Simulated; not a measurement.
Functionals compared on Br on the 1x1 (100) surface of rock-salt TiC (cut with top plane C + Ti), one in a 2x2 cell, started at the site 'hollow C-C-Ti-Ti', in the program (plane waves, PAW). The structure was relaxed with PBE; the other rows are single points on it, each with its references at the same level. Cutoff 420 eV (500 eV for r2SCAN).

Host crystal: rock-salt TiC, a metal or without a clear band gap (PBE).

Set-up: 33 atoms, 6.6 Å thick at the start under the adsorbate (thin: gaps and levels are the slab's own); mesh 5x5x1; 0.1 eV smearing; dipole correction on; 16 atoms held, the rest relaxed; held to the start's symmetry, so lower structures may exist; no spin, no spin-orbit, no U, no dispersion correction. At the end it is bonded to 2 Ti. In PBE it is, or lies within 0.03 eV of, the lowest of the starts that converged. These notes are the PBE run's. Adsorption energies are against ½ Br2(g). A negative adsorption energy means that the adsorbate is more stable on the surface than in its reference.

```
functional  adsorption energy (eV)  work function of the top face (eV)  change of the work function (eV)  rough cost of the single point
----------  ----------------------  ----------------------------------  --------------------------------  ------------------------------
PBE                          -0.58                                5.74                              1.28                               –
RPBE                         -0.40                                5.64                              1.35   around 3 core-minutes (rough)
r2SCAN                       -0.76                                5.94                              1.43          roughly 7 core-minutes
```

The program is an electronic-structure code.
